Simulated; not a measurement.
Start of a relaxation of NiGe (0 0 1) on Si0.875Ge0.125, ordered (0 0 1), P on 2 of 4 substrate sites at each interface (film strained to the substrate, started from cuts of the bulks and a machine-learned relaxation; slabs Ge4Si36P4 and Ni18Ge24, which can lie off the formulas), prepared with a machine-learned potential:

```
CELL_PARAMETERS angstrom
      5.50034     0.00000    -0.00294
      5.50034    11.00068    -0.01456
     -0.01437     3.63376    25.61937
ATOMIC_POSITIONS crystal
  Ge 0.05092 0.93844 0.17897
  Ge 0.54893 0.43692 0.18052
  Si 0.30319 0.18687 0.17927
  Si 0.80030 0.68985 0.18018
  P  0.64756 0.10418 0.02088
  P  0.05716 0.63542 0.02782
  Si 0.85018 0.37572 0.02135
  Si 0.40249 0.84687 0.01306
  Si 0.51316 0.96842 0.06897
  Si 0.01083 0.47465 0.07501
  Si 0.77573 0.21728 0.07218
  Si 0.27070 0.72188 0.07286
  Si 0.16942 0.07893 0.12400
  Si 0.65813 0.58163 0.12740
  Si 0.41220 0.32612 0.12476
  Si 0.90371 0.83050 0.12402
  Ge 0.11922 0.87149 0.39508
  Ge 0.61489 0.37369 0.39564
  Si 0.36422 0.12388 0.39393
  Si 0.86565 0.62300 0.39528
  Si 0.69068 0.04770 0.23382
  Si 0.18792 0.54882 0.23463
  Si 0.95018 0.29471 0.23409
  Si 0.44687 0.79598 0.23417
  Si 0.58455 0.90573 0.28722
  Si 0.08318 0.40601 0.28758
  Si 0.83376 0.15573 0.28706
  Si 0.33409 0.65567 0.28762
  Si 0.22713 0.01553 0.34019
  Si 0.72674 0.51585 0.34100
  Si 0.47457 0.26366 0.34046
  Si 0.97477 0.76286 0.34074
  Si 0.74952 0.98282 0.44771
  Si 0.25036 0.48551 0.45064
  Si 0.01673 0.22985 0.44946
  Si 0.51541 0.72608 0.45070
  Si 0.64986 0.83938 0.50189
  Si 0.14543 0.34316 0.50254
  Si 0.89834 0.08691 0.49974
  Si 0.38387 0.59238 0.50514
  P  0.26591 0.92410 0.54696
  P  0.78831 0.45033 0.55323
  Si 0.54208 0.18744 0.55308
  Si 0.03284 0.71314 0.56111
  Ni 0.37297 0.30945 0.68077
  Ni 0.05237 0.65472 0.65336
  Ni 0.74066 0.96868 0.66665
  Ni 0.87496 0.31437 0.71533
  Ni 0.54461 0.65145 0.67929
  Ni 0.19795 0.00035 0.67333
  Ge 0.58235 0.26208 0.76742
  Ge 0.22524 0.63752 0.74658
  Ge 0.99677 0.94372 0.74742
  Ge 0.00736 0.48637 0.71153
  Ge 0.63842 0.80935 0.70582
  Ge 0.37902 0.11530 0.71650
  Ge 0.48715 0.47139 0.65591
  Ge 0.14663 0.82534 0.63454
  Ge 0.75275 0.16933 0.63999
  Ge 0.03145 0.29966 0.63082
  Ge 0.76704 0.61475 0.60098
  Ge 0.41305 0.03414 0.59734
  Ni 0.44865 0.24097 0.85914
  Ni 0.13576 0.55850 0.90035
  Ni 0.79228 0.90455 0.89361
  Ni 0.22486 0.45286 0.79722
  Ni 0.87836 0.79568 0.79111
  Ni 0.62553 0.05674 0.80141
  Ni 0.68154 0.49856 0.77272
  Ni 0.41604 0.75983 0.78021
  Ni 0.07648 0.10261 0.77684
  Ni 0.93163 0.24820 0.89412
  Ni 0.61604 0.59000 0.90664
  Ni 0.31029 0.90022 0.91998
  Ge 0.57085 0.25626 0.94377
  Ge 0.41684 0.52762 0.97606
  Ge 0.94399 0.93945 0.97186
  Ge 0.02956 0.38994 0.93471
  Ge 0.74326 0.73082 0.93925
  Ge 0.37304 0.08426 0.91718
  Ge 0.54921 0.44148 0.85802
  Ge 0.19661 0.74703 0.86528
  Ge 0.92692 0.06975 0.86252
  Ge 0.05013 0.29342 0.80725
  Ge 0.82530 0.61246 0.82576
  Ge 0.44691 0.91680 0.82609
```

The numbers are results of PBE (plane waves to 420 eV, PAW), not measurements. No spin–orbit coupling; the runs are not spin-polarised. Its k-point mesh 5×3×1, Fermi–Dirac width 0.05 eV.

Held fixed: cell quantities a, b, gamma; free forces relaxed under 0.04 eV/Å.

What does it relax into, and how much energy is released?

The energy falls by 1.946 eV, and the end has space group P1.

```
CELL_PARAMETERS angstrom
      5.50034     0.00003     0.00186
      5.50033    10.99998    -0.12573
      0.00789     3.36327    25.44739
ATOMIC_POSITIONS crystal
  Ge 0.06438 0.93524 0.17884
  Ge 0.57094 0.43145 0.18078
  Si 0.31960 0.18439 0.17735
  Si 0.81258 0.68605 0.17993
  P  0.62598 0.11867 0.01799
  P  0.10298 0.61972 0.02447
  Si 0.88655 0.36600 0.01755
  Si 0.39998 0.84481 0.01342
  Si 0.53511 0.96155 0.06691
  Si 0.03731 0.46743 0.07365
  Si 0.79981 0.21307 0.06985
  Si 0.28565 0.71635 0.07418
  Si 0.18565 0.07309 0.12310
  Si 0.67652 0.57439 0.12699
  Si 0.43608 0.32281 0.12360
  Si 0.91581 0.82554 0.12477
  Ge 0.12564 0.87223 0.39485
  Ge 0.62883 0.37406 0.39744
  Si 0.37544 0.12705 0.39296
  Si 0.87569 0.62338 0.39473
  Si 0.70080 0.04745 0.23344
  Si 0.20087 0.54602 0.23383
  Si 0.96958 0.29037 0.23377
  Si 0.45723 0.79309 0.23418
  Si 0.59453 0.90524 0.28663
  Si 0.09866 0.40407 0.28712
  Si 0.84860 0.15444 0.28703
  Si 0.34656 0.65335 0.28757
  Si 0.23686 0.01535 0.34041
  Si 0.73948 0.51378 0.34074
  Si 0.48878 0.26536 0.34032
  Si 0.98167 0.76271 0.33998
  Si 0.75431 0.98853 0.44742
  Si 0.25984 0.49000 0.45113
  Si 0.03526 0.23200 0.45036
  Si 0.52047 0.72906 0.44933
  Si 0.65877 0.84250 0.50002
  Si 0.16570 0.34590 0.50425
  Si 0.91321 0.09186 0.50045
  Si 0.39887 0.59757 0.50726
  P  0.28147 0.93824 0.54958
  P  0.80128 0.43742 0.55602
  Si 0.56037 0.19462 0.55658
  Si 0.02965 0.71392 0.56080
  Ni 0.32334 0.31867 0.69382
  Ni 0.95851 0.71701 0.65087
  Ni 0.71897 0.96624 0.67795
  Ni 0.89210 0.25934 0.71177
  Ni 0.50804 0.65544 0.66852
  Ni 0.15348 0.02503 0.67714
  Ge 0.58320 0.23837 0.77892
  Ge 0.19419 0.65689 0.73831
  Ge 0.02363 0.94982 0.75623
  Ge 0.97601 0.52467 0.69184
  Ge 0.56167 0.81853 0.70617
  Ge 0.37363 0.10776 0.73129
  Ge 0.53011 0.45432 0.67595
  Ge 0.13843 0.85565 0.63182
  Ge 0.69915 0.17503 0.65006
  Ge 0.07288 0.27738 0.62959
  Ge 0.71306 0.63188 0.58682
  Ge 0.40891 0.05299 0.60233
  Ni 0.35225 0.29858 0.86235
  Ni 0.14378 0.53365 0.89676
  Ni 0.75962 0.90288 0.90532
  Ni 0.21984 0.45059 0.77563
  Ni 0.85673 0.80871 0.78510
  Ni 0.63500 0.04039 0.81354
  Ni 0.65717 0.51875 0.76067
  Ni 0.41514 0.75036 0.78894
  Ni 0.06235 0.10819 0.79845
  Ni 0.90181 0.24009 0.88028
  Ni 0.59216 0.59262 0.89585
  Ni 0.33171 0.84254 0.92328
  Ge 0.56907 0.28088 0.94461
  Ge 0.45492 0.50562 0.97122
  Ge 0.92101 0.92477 0.98690
  Ge 0.99044 0.38349 0.92413
  Ge 0.78931 0.70314 0.94239
  Ge 0.37909 0.10392 0.89900
  Ge 0.53022 0.45050 0.84280
  Ge 0.13981 0.74012 0.86780
  Ge 0.96470 0.03441 0.88206
  Ge 0.00100 0.32043 0.79512
  Ge 0.86436 0.60928 0.81776
  Ge 0.44839 0.90210 0.83578
```
